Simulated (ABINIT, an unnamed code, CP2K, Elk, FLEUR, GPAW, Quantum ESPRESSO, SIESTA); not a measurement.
# One structure in several programs: CdSe (P6_3mc, 4 atoms in the cell)

Self-consistent single point, at a second geometry (lattice scaled by 0.98). First geometry:

```
CELL_PARAMETERS angstrom
      4.32827     0.00000     0.00000
     -2.16414     3.74839     0.00000
      0.00000     0.00000     7.06077
ATOMIC_POSITIONS crystal
  Cd 0.66667 0.33333 0.49995
  Cd 0.33333 0.66667 0.99995
  Se 0.66667 0.33333 0.87591
  Se 0.33333 0.66667 0.37591
```

Shared settings, as the unnamed code writes them: kpoints.mp_grid.grid = 5 5 3; scf.occupations.method = fermi_dirac; scf.occupations.width = 0.0007 Ry. Potentials and cutoffs stand in the table.

```
code                                                                                                                                model  ΔF from the first geometry (meV/atom)  pressure (GPa)  largest force (eV/Å)  gap on the mesh (eV)           cutoff
----------------  -----------------------------------------------------------------------------------------------------------------------  -------------------------------------  --------------  --------------------  --------------------  ---------------
FLEUR                                                                        PBE, all-electron FLAPW (FLEUR), scalar-relativistic valence                                   42.9               –                 0.018                 0.776  Kmax 4.3 1/bohr
CP2K                                                              PBE, GPW, DZVP-MOLOPT-SR-GTH basis, GTH-PBE potentials (GTH_POTENTIALS)                                   47.7            6.58                 0.027                 0.772      grid 500 Ry
unnamed                                                                                                            PBE, default PAW files                                   38.2            5.55                 0.017                 0.758          default
SIESTA            GGA PBE, numerical atomic orbitals DZP, PseudoDojo PBE standard norm-conserving potentials (rewritten from UPF to PSML)                                   30.6            4.97                 0.038                 1.043      grid 300 Ry
Quantum ESPRESSO                                                                           PBE, GBRV 1.5 ultrasoft (PBE) pseudopotentials                                   41.1            5.67                 0.018                 0.726            40 Ry
GPAW                                                                                         PBE, GPAW PAW datasets PBE (gpaw-data 1.0.1)                                   36.0            5.36                 0.018                 0.751           600 eV
Elk                                        PBE, all-electron FP-LAPW, Elk's shipped species files, APW+lo basis with extra local orbitals                                   38.2               –                     –                 0.725       rgkmax 7.5
ABINIT                                                                                                        PBE, PAW (JTH v2.0 PBE PAW)                                   39.0            5.59                 0.018                 0.749            40 Ry
```

A dash marks a value that a program does not give, or that is left out as unsure.

Gaps are read on the mesh.

The spread over the programs that give each value: ΔF from the first geometry within 17.1 meV/atom; pressure within 1.61 GPa; largest force within 0.021 eV/Å; gap on the mesh within 0.318 eV.

CP2K and SIESTA use small atom-centred bases, whose incompleteness enters pressures, forces and empty levels differently from a plane-wave cutoff. FLEUR and Elk treat all electrons, but the usual bases taken here (sphere radii, linearisation, local orbitals, empty states) were not tested for convergence, so the values are no reference for the others. The unnamed code's pressure is given at a fixed set of plane waves, as the other plane-wave codes print theirs; with its correction for the finite basis it is 5.58 GPa. In the pressure, CP2K (by 1.01) lies more than 1 GPa from the median of the plane-wave programs. In the gap, SIESTA (by 0.293) lies more than 0.12 eV from the median of the plane-wave programs.

The starting cell comes from a database of computed structures (which also holds hypothetical and non-ambient phases and stackings), without a prior relaxation at this level. Its lattice was rescaled by a random factor within 2.5 % of one. For this run, on top of that: lattice scaled by 0.98.

Keys are those of the unnamed code.
